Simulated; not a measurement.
**Fluorite ZrO₂ (high-temperature phase): Voigt–Reuss–Hill shear modulus by level of theory**

No measured value is used here.

```csv
level (code),value (GPa),cell (Å³/atom)
LDA,118,10.58
PBE,…,11.16
PBEsol,…,10.82
PBE-D3(BJ),108,10.97
r²SCAN,116,10.98
HSE06,122,10.86
PBE0,122,10.86
```

**Question.** Fill in the missing entries.

**Answer.** 
- PBE, value (GPa): 104
- PBEsol, value (GPa): 111

LDA, PBE, PBEsol, PBE-D3(BJ), r²SCAN, HSE06, PBE0: symmetry holds this phase in the static calculation, where it need not be a minimum. PBE-D3(BJ): the dispersion coefficients are held fixed in the derivatives. Each level is taken at its own relaxed cell. Cutoffs differ between the levels. The program's density-functional and Hartree–Fock values are scalar-relativistic unless marked +SOC, with PAW data made under PBE.
